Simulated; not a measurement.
Starting geometry of a relaxation of a model of amorphous Ti₂₀O₄₁Zn, as a machine-learned potential (CHGNet) left it. It is a model cell: composition and starting density were chosen by hand, and all elements were melted together.

```yaml
crystal:
  lattice:
    - [9.13143, 0.00000, 0.00000]
    - [0.00000, 9.13143, 0.00000]
    - [0.00000, 0.00000, 9.13143]
  atoms:
    - { symbol: Ti, position: [0.18636, 0.95770, 0.81772] }
    - { symbol: Ti, position: [0.48266, 0.39024, 0.62179] }
    - { symbol: Ti, position: [0.10666, 0.64894, 0.96720] }
    - { symbol: Ti, position: [0.99687, 0.94872, 0.15050] }
    - { symbol: Ti, position: [0.00072, 0.32038, 0.99981] }
    - { symbol: Ti, position: [0.25854, 0.31756, 0.39370] }
    - { symbol: Ti, position: [0.60870, 0.38923, 0.94717] }
    - { symbol: Ti, position: [0.62699, 0.50613, 0.29083] }
    - { symbol: Ti, position: [0.81653, 0.22313, 0.72684] }
    - { symbol: Ti, position: [0.50872, 0.13215, 0.32353] }
    - { symbol: Ti, position: [0.78239, 0.62082, 0.61509] }
    - { symbol: Ti, position: [0.06705, 0.43901, 0.64279] }
    - { symbol: Ti, position: [0.74958, 0.94961, 0.44078] }
    - { symbol: Ti, position: [0.05147, 0.83218, 0.50523] }
    - { symbol: Ti, position: [0.26546, 0.66951, 0.23741] }
    - { symbol: Ti, position: [0.88542, 0.23914, 0.34964] }
    - { symbol: Ti, position: [0.60528, 0.80815, 0.15725] }
    - { symbol: Ti, position: [0.80133, 0.85021, 0.87271] }
    - { symbol: Ti, position: [0.31789, 0.16185, 0.03223] }
    - { symbol: Ti, position: [0.46391, 0.70342, 0.82783] }
    - { symbol: O, position: [0.85605, 0.42259, 0.63330] }
    - { symbol: O, position: [0.59309, 0.80932, 0.94565] }
    - { symbol: O, position: [0.50691, 0.24757, 0.03040] }
    - { symbol: O, position: [0.97079, 0.18694, 0.16371] }
    - { symbol: O, position: [0.60733, 0.51344, 0.51886] }
    - { symbol: O, position: [0.54915, 0.98009, 0.46881] }
    - { symbol: O, position: [0.81076, 0.41685, 0.31649] }
    - { symbol: O, position: [0.47163, 0.49857, 0.81570] }
    - { symbol: O, position: [0.51521, 0.35138, 0.29282] }
    - { symbol: O, position: [0.42273, 0.22619, 0.50552] }
    - { symbol: O, position: [0.23081, 0.48572, 0.28286] }
    - { symbol: O, position: [0.79690, 0.31560, 0.93919] }
    - { symbol: O, position: [0.11876, 0.54021, 0.80211] }
    - { symbol: O, position: [0.23607, 0.78212, 0.42464] }
    - { symbol: O, position: [0.06957, 0.28610, 0.45263] }
    - { symbol: O, position: [0.49613, 0.96670, 0.17931] }
    - { symbol: O, position: [0.72699, 0.77778, 0.32367] }
    - { symbol: O, position: [0.96959, 0.95935, 0.35717] }
    - { symbol: O, position: [0.33380, 0.08638, 0.83962] }
    - { symbol: O, position: [0.82226, 0.14319, 0.53727] }
    - { symbol: O, position: [0.63365, 0.54535, 0.08813] }
    - { symbol: O, position: [0.30603, 0.16249, 0.25648] }
    - { symbol: O, position: [0.81402, 0.89214, 0.07954] }
    - { symbol: O, position: [0.20815, 0.31677, 0.00460] }
    - { symbol: O, position: [0.78169, 0.64495, 0.80566] }
    - { symbol: O, position: [0.10594, 0.97101, 0.63217] }
    - { symbol: O, position: [0.99235, 0.50923, 0.05772] }
    - { symbol: O, position: [0.61251, 0.28339, 0.73728] }
    - { symbol: O, position: [0.55509, 0.74425, 0.65731] }
    - { symbol: O, position: [0.15050, 0.01419, 0.02788] }
    - { symbol: O, position: [0.30386, 0.66146, 0.03210] }
    - { symbol: O, position: [0.78972, 0.03219, 0.80820] }
    - { symbol: O, position: [0.99949, 0.62896, 0.54885] }
    - { symbol: O, position: [0.47341, 0.68409, 0.28473] }
    - { symbol: O, position: [0.29284, 0.79454, 0.77875] }
    - { symbol: O, position: [0.83514, 0.83495, 0.58893] }
    - { symbol: O, position: [0.27550, 0.43432, 0.57917] }
    - { symbol: O, position: [0.71526, 0.11923, 0.29356] }
    - { symbol: O, position: [0.01066, 0.81656, 0.88485] }
    - { symbol: O, position: [0.08593, 0.76616, 0.17187] }
    - { symbol: O, position: [0.02000, 0.26689, 0.78335] }
    - { symbol: Zn, position: [0.43705, 0.79569, 0.49056] }
```

Level of theory: PBE, scalar-relativistic without spin-orbit coupling (plane waves to 420 eV, PAW). Sampling: the zone centre alone; Fermi-Dirac width 0.02 eV; no spin polarisation. The cell may change its shape at fixed volume.

Bonds are counted up to Ti-Ti 3.12 Å, Ti-O 2.54 Å, Ti-Zn 2.90 Å, O-O 1.58 Å, O-Zn 2.26 Å, Zn-Zn 2.68 Å. Two cations that share two anions don't count as bonded, nor two that share one unless they lie closer than Ti-Ti 3.04 Å, Ti-Zn 2.82 Å, Zn-Zn 2.61 Å.

What does the relaxation do?

The energy falls by 24 meV/atom in 21 steps, and the largest force component goes from 0.51 to 0.021 eV/Å. The calculation finished and met its thresholds. Stress components of up to 1.7 GPa stay. Mean coordination at one set of cut-offs (metal atoms count anions alone where O, N, F or Cl are present): Ti 5.35 to 5.45, O 2.71 to 2.76, Zn 4.00 to 4.00.

Which 6 atoms move most, and how (Å, apart from the cell's own change and a common shift)?


| atom | dx | dy | dz |
|---|---|---|---|
| O61 | -0.10 | -0.80 | 0.44 |
| O49 | -0.90 | 0.03 | 0.07 |
| O55 | -0.57 | 0.05 | 0.50 |
| Ti1 | -0.34 | 0.35 | 0.07 |
| Ti20 | -0.48 | 0.01 | 0.07 |
| O21 | 0.40 | -0.13 | 0.20 |
